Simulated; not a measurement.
# Stackings of Ni-slab on GaN-ML

Shifts are of the upper layer in fractions of its own cell; each row is held in its registry by symmetry or ends near it. The vacuum step is the top level less the bottom one. Sheets (the planes next to the gap being Ga/N below and Ni above; GaN-ML a predicted or substrate-bound sheet, here free; layers strained to one cell and twisted against each other, by 139.1° in the first row, 160.9° in the second and −19.1° in the last two; started ferromagnetic).

Computed with PBE+D3(BJ) (plane waves to 420 eV, PAW). No spin–orbit coupling. A dipole correction is on.

```tsv
registry and contact	space group	spacing (Å)	energy over the lowest (meV/Å²)	vacuum step (eV)
antiparallel, shifted by (1/3,2/3), started at 2.1 Å	P3	1.91	0.0	+0.70
antiparallel, shifted by (2/3,1/3), started at 2.1 Å	P3	1.92	?	+0.70
parallel, shifted by (1/3,2/3), started at 3.1 Å	P3	2.02	7.0	+0.29
parallel, shifted by (1/3,2/3), started at 2.1 Å	P3	2.02	7.0	+0.29
```

Problem. Fill in the missing entries.

Solution. 
- antiparallel, shifted by (2/3,1/3), started at 2.1 Å, energy over the lowest (meV/Å²): 0.8
